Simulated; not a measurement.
We consider CdS (Fm-3m, No. 225, 2 atoms in the cell; start mp-370; high-pressure phase), described by PBEsol (PAW).

Numerical settings: plane-wave cutoff 520 eV, 10×10×10 k mesh, Fermi–Dirac smearing 0.01 eV, scalar-relativistic PAW data made under PBE.

Cell (relaxed at this level):

```yaml
crystal:
  lattice:
    - [0.00000, 2.69853, 2.69853]
    - [2.69853, 0.00000, 2.69853]
    - [2.69853, 2.69853, 0.00000]
  atoms:
    - { symbol: Cd, position: [0.00000, 0.00000, 0.00000] }
    - { symbol: S, position: [0.50000, 0.50000, 0.50000] }
```

Question: Predict the band gap and smallest direct gap on the k points sampled.

Answer: 
* **band gap**: 0.13 eV
* **smallest direct gap on the k points sampled**: 1.84 eV

Spin–orbit coupling is not included.

Computed values are for the static lattice.

It cost roughly 4 core-seconds of CPU time.

A start named mp-… is a Materials Project structure, which need not be a measured phase.
